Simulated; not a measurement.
Consider this model of amorphous indium oxide (In₄₂O₆₃).

```xyz
105
Lattice="11.3213 0.0000 0.0000 0.0000 11.3213 0.0000 0.0000 0.0000 11.3213" Properties=species:S:1:pos:R:3 pbc="T T T"
In     3.5288     6.9401     7.7177
In     7.4400     1.3882     6.9271
In     4.9563    11.0643    10.8715
In     9.2233     3.2277     1.6221
In     5.3710     9.6507     7.7244
In     2.5581     0.2063     2.5099
In     5.4755     2.1820     1.8197
In     5.5935     7.0768     4.9210
In     2.9838     7.9593    11.0377
In     0.3213     7.5275     8.4664
In     8.8088     5.3870     9.6048
In    11.1103    10.0122     6.2928
In     1.7690    10.5709     8.9314
In     9.1212     1.1378     4.0668
In     0.9604     5.3277    11.3143
In     7.8788     2.2726    10.1131
In     9.7960     4.2226     6.6569
In     5.8121    10.6686     4.3535
In     0.9956     3.3120     2.8221
In     7.9143    10.9454     0.9637
In     0.9891     1.5860     5.9261
In     7.0795     3.8160     4.2222
In     4.6185     4.7794    10.2233
In     8.6881     9.1344     3.5700
In    10.0811     7.8496     0.2466
In     1.4309     5.9312     5.2068
In    10.1875     5.9974     3.1831
In     3.8263     5.1913     2.3847
In     5.1652     8.3262     1.9792
In     2.1235     3.9546     8.1884
In     8.6434    10.1426     9.2219
In     3.0563     9.1687     5.3782
In     3.8969     2.4950     4.8317
In     2.2386     2.2643    11.1557
In    11.0347     0.1069     0.7700
In    10.8957     1.9439     8.9447
In     7.0031     5.6601     1.1798
In     6.0904     4.4888     7.3953
In     6.4536     7.7460     9.9209
In     4.5569     1.6225     8.0440
In     8.5634     7.8602     6.6368
In     1.4653     8.4282     2.4709
O      2.4306     4.4843     3.9994
O      1.0868     1.6031     1.5359
O      2.3635     4.0983     1.1671
O      5.5398     6.9831     0.3015
O      3.7546    11.2229     9.1141
O      9.3301     3.4769     8.7784
O      9.3505     1.4579     0.2711
O     10.7799     5.0704     5.0252
O      5.0454     3.6028     3.4419
O      1.6060     9.0802     7.0227
O      1.4750     6.0085     7.4658
O      4.5833     0.8138     3.4182
O      0.5671     0.3332     7.6159
O      7.3373     8.2910     4.9850
O      6.8483     9.8971    10.6424
O      6.4601     5.5888     9.2364
O      6.6913     5.3269     5.6246
O      9.9571     8.6796     5.2186
O      7.5033     2.2095     2.8037
O      4.0492     9.5659     0.6672
O      6.4987     2.7702     8.5963
O      1.9016     9.9962     3.9102
O      8.1324     4.0939    11.3027
O      1.4416     8.7333     9.7910
O     10.7517     6.3197     9.9832
O      3.6345     2.9073     9.6088
O      6.8172     9.8276     2.4606
O      2.8236     5.9829    10.2039
O      9.2944     7.6512     2.2207
O      9.6589     9.9058    11.1134
O      0.5692     7.1237     3.7519
O      6.5247     1.1519     0.1887
O      5.6507     6.3502     2.9186
O      9.4269    10.9185     2.5117
O      0.8002     0.7299    10.2512
O      8.2681     4.9489     2.7841
O     10.1300     8.9832     8.0032
O      8.2249     6.9519    10.9641
O      9.1114     6.0412     7.5311
O      0.7248     7.3432     0.7603
O      5.3361     7.6843     6.9028
O      3.7989     1.1505     0.8232
O     10.3435     2.6325     3.2900
O     10.6990     0.4365     5.2481
O      5.3011     4.2199     0.8341
O     10.9296     4.6746     1.6038
O      4.3747     8.3162     9.2343
O      2.0303     1.7530     4.1158
O      7.6066     0.0800     5.1978
O      7.4008     8.7528     8.2317
O      6.2264     0.1776     8.1566
O      0.9066     3.5547     9.9399
O      4.4232    10.6264     6.1046
O      3.1929     7.2424     1.8540
O      5.5658     2.5257     6.1878
O      8.4611     2.8435     5.7102
O      4.0725     4.9174     7.9004
O      3.2283     7.0174     5.4960
O      4.7082     8.8894     3.9719
O      1.2901    10.1823     1.3133
O      8.9314     0.8256     8.6485
O      0.2590     3.1450     7.1725
O      2.8725     2.3313     6.8161
```

These are PBE, scalar-relativistic without spin-orbit coupling (plane waves to 420 eV, PAW) values and carry that method's errors.

The cell was made by melting and quenching with the CHGNet potential and then relaxed with DFT. O atoms were pushed apart under 1.9 Å during the dynamics, to hinder bonds among them. The hot cell started wider than the set density and was brought back towards it in steps. It is the lowest in DFT energy of 4 quenches. It is a model cell: composition and starting density were chosen by hand, and all elements were melted together. No dispersion term was used. Its density started from a set value of 6.67 and ended at 6.67 g/cm³. The quench (nominally 180 K/ps over its main leg) was far faster than any real one, so the model tends to hold more defects than a real film. A cell of this size samples the disorder only roughly. The volume was held where the preparation left it, at a PBE pressure of 0.6 GPa. Stress components on the final sampling reach 1.2 GPa.

Cut-offs for bonds: In-In 3.12 Å, In-O 2.58 Å, O-O 1.58 Å. Two cations that share two anions don't count as bonded, nor two that share one unless they lie closer than In-In 3.04 Å.

Give the coordination numbers, mean bond lengths and angles.


```json
{
  "Mean coordination of In by anions": "5.50 (21 with 5, 21 with 6)",
  "Mean coordination of O": "3.67 (21 with 3, 42 with 4)",
  "Mean In-O bond": "2.204 Å (spread 0.089 Å, 231 counted)",
  "Bond angle at In": "mean 104.7°, spread 28.4°",
  "Bond angle at O": "mean 109.7°, spread 15.4°"
}
```

List the pairs of like atoms that count as bonded by the rules above.

There are none by these rules.
